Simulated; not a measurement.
Re (hcp (Mg type), P6_3/mmc); conventional cell a = b = 2.7387 Å, c = 4.4247 Å, α = β = 90.00°, γ = 120.00°.

Spin-orbit coupling is not included. The pressure is 5 GPa. The structure is held there; whether it is the stable one at that pressure was not tested.

Task: What linear thermal expansion coefficients do quasi-harmonic lattice dynamics on DFT at the PBEsol level give at 250 K, and what isobaric heat capacity per mole of formula units and Grüneisen parameter?

Result: α in the basal plane = 6.9 × 10⁻⁶ K⁻¹; α along c = 1.9 × 10⁻⁶ K⁻¹; C_P = 24.2 J/(mol K); γ = 2.29. Whether this phase is the stable one at each condition was not tested.

The PAW data sets were generated under PBE and serve the other functionals too.
